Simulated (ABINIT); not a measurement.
A self-consistent single point of black phosphorus (P, Cm with one atom displaced, 4 atoms in the cell) with ABINIT.

Method: PBE, norm-conserving pseudopotentials (PseudoDojo nc-sr-05 PBE standard) (plane waves; ABINIT).

```xyz
4
Lattice="1.6467 -5.2138 0.0000 1.6467 5.2138 0.0000 0.0000 0.0000 4.3581" Properties=species:S:1:pos:R:3 pbc="T T T"
P      1.6467     4.1533     4.0568
P      1.6467     1.0605     1.8278
P      1.6467    -1.0605     2.5303
P      1.6467    -4.1533     0.3513
```

Reference input (self-consistent single point, DFT, PBE, plane waves, norm-conserving pseudopotentials (PseudoDojo nc-sr-05 PBE standard)): pseudos = [P.upf]; ecut = 22 Ha; ixc = 11; occopt = 3; tsmear = 0.00183747 Ha; ngkpt = 4 4 3; nshiftk = 1; shiftk = 0 0 0; potentials = PseudoDojo nc-sr-05 PBE standard; nband = 15; kptopt = 1; nstep = 50. This run's input differs from it in these lines:

```diff
@@ -24,5 +24,5 @@
 kptopt 1
-ngkpt 4 4 3
+ngkpt 5 5 3
 nshiftk 1
-shiftk 0 0 0
+shiftk 0.5 0.5 0.5
 nstep 50
```

The program printed (abridged):

```
--- !BeginCycle
solver: {iscf: 7, nstep: 50, nline: 4, wfoptalg: 0, }
tolerances: {tolvrs: 1.00E-10, }
...

     iter   Etot(hartree)      deltaE(h)  residm     vres2
 ETOT  1  -27.682312542695    -2.768E+01 2.166E-02 9.962E+00
 ETOT  2  -27.696300345618    -1.399E-02 2.336E-03 1.340E-01
 ETOT  3  -27.696320103880    -1.976E-05 1.082E-03 1.352E-02
 ETOT  4  -27.696321749296    -1.645E-06 1.024E-03 7.644E-04
 ETOT  5  -27.696321837447    -8.815E-08 2.912E-04 9.630E-05
 ETOT  6  -27.696321849056    -1.161E-08 1.822E-04 4.808E-06
 ETOT  7  -27.696321849483    -4.275E-10 9.543E-05 8.894E-08
 ETOT  8  -27.696321849491    -7.660E-12 6.857E-05 1.318E-08
 ETOT  9  -27.696321849492    -8.242E-13 1.085E-04 1.746E-10
 ETOT 10  -27.696321849492    -2.025E-13 8.076E-05 1.745E-11
 At SCF step   10       vres2   =  1.74E-11 < tolvrs=  1.00E-10 =>converged.

 Cartesian components of stress tensor (hartree/bohr^3)
  sigma(1 1)= -1.26137417E-04  sigma(3 2)= -2.10122911E-05
  sigma(2 2)= -1.57596495E-04  sigma(3 1)=  0.00000000E+00
  sigma(3 3)= -3.48359367E-05  sigma(2 1)=  0.00000000E+00

 ----iterations are completed or convergence reached----

 reduced coordinates (array xred) for    4 atoms
       0.101700000426      0.898300003901      0.930873004072
       0.398300001720      0.601700002607      0.419400001835
       0.601700002607      0.398300001720      0.580600002540
       0.898300003901      0.101700000426      0.080600000353
 cartesian forces (eV/Angstrom) at end:
    1     -0.00000000000000    -0.25308297714377    -0.54337028662639
   [... lines left out ...]
 Fermi (or HOMO) energy (eV) =   6.01859   Average Vxc (eV)=  -9.87186
   [... lines left out ...]
total_energy        : -2.76963218494918E+01
total_energy_eV     : -7.53655245356627E+02
band_energy         : -5.20590606062538E-01
...

-Cartesian components of stress tensor (GPa)         [Pressure=  3.1242E+00 GPa]
- sigma(1 1)= -3.71109031E+00  sigma(3 2)= -6.18202843E-01
- sigma(2 2)= -4.63664817E+00  sigma(3 1)=  0.00000000E+00
- sigma(3 3)= -1.02490847E+00  sigma(2 1)=  0.00000000E+00

 Calculation completed.
```

The run converged in 10 iterations. Against the reference run the free energy drops by 30.4 meV/atom, the pressure stays near 3.12 GPa while the xx stress (positive for compression) goes from 4.08 to 3.71 GPa, the largest force moves little (0.602 to 0.599 eV/Å) and the gap on the mesh goes from 0.336 to 1.108 eV.

The starting cell has typed, rounded lattice constants, without a prior relaxation at this level. Its lattice was rescaled by up to half a per cent. One atom was moved a little off its site on purpose. Another mesh or the band path of this cell gives a smaller gap, so this value is not converged in the mesh.

Cost on one core of a shared machine: roughly 50 s.
